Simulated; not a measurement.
# Element substitutions in TiSi2

Start from TiSi$_{2}$ (space group Fddd, No. 70; a = 4.760 Å, b = 8.180 Å, c = 8.499 Å).

Each row replaces one element on all its sites; cell and atoms are relaxed.

All numbers come from PBEsol/PAW, no spin-orbit coupling, earlier PAW set.

```json
[
 {"case": "base", "shortest interatomic distance": "251.6 pm", "density": "4.18 g/cm³"},
 {"case": "Ti → Ca", "shortest interatomic distance": "232.2 pm", "density": "2.66 g/cm³"},
 {"case": "Si → C", "shortest interatomic distance": "151.0 pm", "density": "4.71 g/cm³"},
 {"case": "Si → Ru", "shortest interatomic distance": "253.9 pm", "density": "9.79 g/cm³"}
]
```

No phonon test of stability was made. As relaxed here, CaSi2, TiC2 and TiRu2 are hypothetical phases, not in the database extracts checked. The final runs are not spin-polarised. CaSi2 and TiC2 kept the space group but changed shape markedly on relaxing, with Si or C drawn into close pairs, and may have left the parent's structure type.
